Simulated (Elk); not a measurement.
Short convergence ladders for BAs (R3m, 2 atoms in the cell)

```xyz
2
Lattice="0.0000 2.3828 2.3828 2.3828 0.0000 2.3828 2.3828 2.3828 0.0000" Properties=species:S:1:pos:R:3 pbc="T T T"
B      0.0289     0.0289     0.0289
As     1.1914     1.1914     1.1914
```

Base method: Elk with PBE, all-electron FP-LAPW, Elk's shipped species files, APW+lo basis with extra local orbitals.

Base settings: xctype = 20; rgkmax = 8; stype = 3; swidth = 0.000734986 Ha; ngridk = 3 3 3; gmaxvr = 16 1/bohr; nxlo = 2; lorbcnd = true; lmaxi = 3.

**The density cutoff**

The mesh stays at the base's, so the ladder's end is converged at best in this setting alone.

Only quantities that move along the ladder and can be compared are tabulated; the gap is left out on so coarse a mesh.

```csv
gmaxvr,free energy less the last step's (meV/atom)
8.5 1/bohr,-7.96
9.5 1/bohr,0.14
10.4 1/bohr,0.88
13.4 1/bohr,0.10
14.7 1/bohr,0.04
16.9 1/bohr,0.00
```

Coarsest gmaxvr that holds the free energy within 5 meV/atom of the last step, with all finer ones: 9.5 1/bohr; the step before is off by 8.0 meV/atom.

**The setting lmaxapw**

The mesh stays at the base's, so the ladder's end is converged at best in this setting alone.

Only quantities that move along the ladder and can be compared are tabulated; the gap is left out on so coarse a mesh.

| lmaxapw | free energy less the last step's (meV/atom) |
|---|---|
| 6 | -7.01 |
| 7 | -2.36 |
| 9 | -0.17 |
| 10 | -0.04 |
| 12 | 0.00 |
| 14 | 0.00 |

Coarsest lmaxapw that holds the free energy within 5 meV/atom of the last step, with all finer ones: 7; the step before is off by 7.0 meV/atom.

On the base run: the starting cell has typed, rounded lattice constants, without a prior relaxation at this level. Its lattice was rescaled by up to half a per cent. One atom was moved a little off its site on purpose. Values depend on the basis (sphere radii, cutoffs, local orbitals), which need not be converged.

Left out of this page: 2 runs of the series outside the window shown, repeating another row's setting, or not comparable.
